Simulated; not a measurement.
The starting structures come from a database of crystals and need not be the phases stable at ambient conditions.

 Where the default PAW files enter, the runs use the earlier of the program's two default sets.

Input:

```
CELL_PARAMETERS angstrom
      4.20360     0.00000     0.00000
      0.00000     4.20360     0.00000
      2.10180    -2.10180     2.97240
ATOMIC_POSITIONS crystal
  Mg 0.00000 0.00000 0.00000
  Te 0.50000 0.50000 0.00000
```

Space group of this cell: Fm-3m, rock salt. The cell is taken as given; by PBEsol its mean pressure is -1.0 GPa.

Computed with PBEsol (plane waves, PAW).

The current runs along the normal of the first two printed vectors; no spin-orbit coupling. Scaled by the factor s: all lengths (ions clamped). Meshes 10×10×10 and 8×8 across the current in all rows.

| s | mean pressure (GPa) | slowest mid-gap decay constant κ (1/Å) |
|---|---|---|
| 0.98 | 2.2 | ? |
| 1.00 | -1.0 | 0.083 |
| 1.02 | -3.3 | 0.075 |

Task: Take the slope of the slowest mid-gap decay constant κ against ln s from the two given rows, extrapolate to s = 0.98, and say what the run there gives.

Result: Slope = (0.075 − 0.083) / ln 1.02 = -0.404 1/Å. The line gives 0.083 + (-0.404) × ln 0.98 = 0.091 1/Å. The run gives 0.089 1/Å, about 0.002 1/Å under the line. Rounding of the given values can account for about that much, so the rows show no clear curvature.
